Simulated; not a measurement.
The reference is RbBr in the rock salt structure (space group Fm-3m, No. 225; a = 6.843 Å). Axes: x, y, z lie along the cube axes.

Computed with PBEsol (plane waves to 420 eV, PAW, no SOC).

Base values:

The valence-band top at Γ is 0.00, 0.00, 0.00 eV and the band gap comes out as 4.22 eV.

The change: a pure shear with ε_xy = ε_yx = 0.0171; the atoms relax in the strained cell.

**Question.** What does the calculation give for the valence-band top at Γ and band gap after the change?

**Answer.** The valence-band top at Γ (three highest levels, from the VBM) goes from 0.00, 0.00, 0.00 eV to 0.00, -0.03, -0.05 eV; the band gap drops by 0.03 eV, from 4.22 eV to 4.19 eV.

No phonon test of stability was made.

The program is a code for electronic structure.
